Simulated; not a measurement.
Consider MoS₂ in the 3R-MoS2 type structure (space group R3m, No. 160; layered, stacked along the Cartesian z axis).

```
CELL_PARAMETERS angstrom
      1.55780     0.89940     5.78545
     -1.55780     0.89940     5.78545
      0.00000    -1.79879     5.78545
ATOMIC_POSITIONS crystal
  Mo 0.00004 0.00004 0.00004
  S  0.75647 0.75647 0.75647
  S  0.57679 0.57679 0.57679
```

Level of theory: PBEsol-D3(BJ), PAW, cutoff 420 eV, without spin-orbit coupling.

One change was made to it. Results:

The band gap shrinks by 0.35 eV to 0.15 eV; the shortest interatomic distance falls by 0.020 Å to 2.360 Å.

Which of these changes matches the shifts?
A) pressure 100 GPa
B) pressure −1 GPa
C) pressure 50 GPa
D) pressure 7 GPa
E) pressure 75 GPa

D, pressure 7 GPa. For comparison, the band gap in the other runs: pressure 50 GPa gives zero; pressure 75 GPa gives zero; pressure 100 GPa gives zero; pressure −1 GPa gives 0.58 eV.

A case with no gap was solved on a k-mesh chosen for an insulator, which is coarse for it. Load acts through the strain it causes; cell and atoms are relaxed under it. Whether these cells are dynamically stable was not tested. Competing high-pressure phases were not computed. The final runs are not spin-polarised. A zero or small gap of MoS2 under pressure 7 GPa can be the functional's error rather than a property of the material.
